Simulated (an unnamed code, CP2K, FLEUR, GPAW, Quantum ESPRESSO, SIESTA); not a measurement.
# Code comparison for Ti (P1, 3 atoms in the cell)

Self-consistent single point.

```
CELL_PARAMETERS angstrom
      4.56737     0.00000     0.00000
     -2.28369     3.95546     0.00000
      0.00000     0.00000     2.82624
ATOMIC_POSITIONS crystal
  Ti 0.00179 0.00843 0.02665
  Ti 0.31972 0.65167 0.49430
  Ti 0.67849 0.33990 0.47906
```

Shared settings, as the unnamed code writes them: kpoints.mp_grid.grid = 5 5 7; scf.occupations.method = fermi_dirac; scf.occupations.width = 0.01 Ry. Potentials and cutoffs stand in the table.

| code | model | pressure (GPa) | largest force (eV/Å) | cutoff |
|---|---|---|---|---|
| GPAW | LDA (Perdew-Wang 92), GPAW PAW datasets LDA (gpaw-data 1.0.1) | -7.03 | 0.569 | 850 eV |
| Quantum ESPRESSO | LDA (PZ), GBRV 1.5 ultrasoft (LDA) pseudopotentials | -7.22 | 0.571 | 50 Ry |
| FLEUR | LDA (Perdew-Zunger), all-electron FLAPW (FLEUR), scalar-relativistic valence | – | 0.565 | Kmax 3.5 1/bohr |
| CP2K | LDA (Pade form), GPW, DZVP-MOLOPT-SR-GTH basis, GTH-PADE potentials (GTH_POTENTIALS) | -6.80 | 0.553 | grid 600 Ry |
| SIESTA | LDA PW92, numerical atomic orbitals TZP, PseudoDojo LDA standard norm-conserving potentials (rewritten from UPF to PSML) | -8.54 | 0.569 | grid 350 Ry |
| unnamed code | LDA (PW92), default PAW files made with PBE | -7.31 | 0.568 | default |

Size of the force on each atom (eV/Å): Sizes of forces hide their directions.

```json
[
 {"code": "GPAW", "Ti1": "0.569", "Ti2": "0.406", "Ti3": "0.427"},
 {"code": "Quantum ESPRESSO", "Ti1": "0.571", "Ti2": "0.401", "Ti3": "0.424"},
 {"code": "FLEUR", "Ti1": "0.565", "Ti2": "0.418", "Ti3": "0.435"},
 {"code": "CP2K", "Ti1": "0.553", "Ti2": "0.400", "Ti3": "0.416"},
 {"code": "SIESTA", "Ti1": "0.569", "Ti2": "0.436", "Ti3": "0.441"},
 {"code": "unnamed code", "Ti1": "0.568", "Ti2": "0.397", "Ti3": "0.420"}
]
```

A dash marks a value that a program does not give, or that is left out as unsure.

On the unnamed code's run: spin polarisation is off.

The spread over the programs that give each value: pressure within 1.74 GPa; largest force within 0.018 eV/Å.

CP2K and SIESTA use small atom-centred bases, whose incompleteness enters pressures, forces and empty levels differently from a plane-wave cutoff. FLEUR treats all electrons, but the usual bases taken here (sphere radii, linearisation, local orbitals, empty states) were not tested for convergence, so the values are no reference for the others. The unnamed code's pressure is given at a fixed set of plane waves, as the other plane-wave codes print theirs; with its correction for the finite basis it is -7.27 GPa. The same LDA comes in different parametrisations, which differ slightly. In the pressure, SIESTA (by 1.33) lies more than 1 GPa from the median of the plane-wave programs.

The starting cell comes from a database of computed structures (which also holds hypothetical and non-ambient phases and stackings), without a prior relaxation at this level. Its atoms were displaced at random from the sites of space group no. 191.

Left out of this page: Elk (not drawn, or without a comparable value).

Keys are those of the unnamed code.
